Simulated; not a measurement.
**Zr_W in monolayer 1H WS2**

All values below come from PBE, PAW (plane waves to 420 eV). Cell and caveats: 48-site cell; 3×3×1 Γ-centred k-points; start: the W site; no spin–orbit coupling; energies good to tenths of an eV.

Neighbours after relaxation, in Å: of the Zr atom: S 2.52, S 2.52, S 2.52, S 2.52, S 2.52, S 2.52.

Formation energies E_f are those of the neutral cell. Chemical conditions: S-rich (Δμ(W) = -2.52 eV, Δμ(Zr) = -4.97 eV, bounded by ZrS3 (P2_1/m); only phases computed here count, gases as isolated molecules at 0 K); W-rich (Δμ(W) = 0.00 eV, Δμ(Zr) = -2.20 eV, bounded by ZrS2 (P-3m1); only phases computed here count, gases as isolated molecules at 0 K). Reference phases: W: bcc W, Zr: hcp Zr.

| charge | moment (μB) | point group | largest move off a lattice site (Å) | E_f, S-rich (eV) | E_f, W-rich (eV) |
|---|---|---|---|---|---|
| 0 | not spin-polarised | D3h | 0.13 | 2.05 | 1.80 |

Point groups are those of the whole cell at tolerances of 0.03 and 0.1 Å ("near" where only the looser one holds); none is given for unsettled states.

All states together cost around 28 core-minutes (rough).
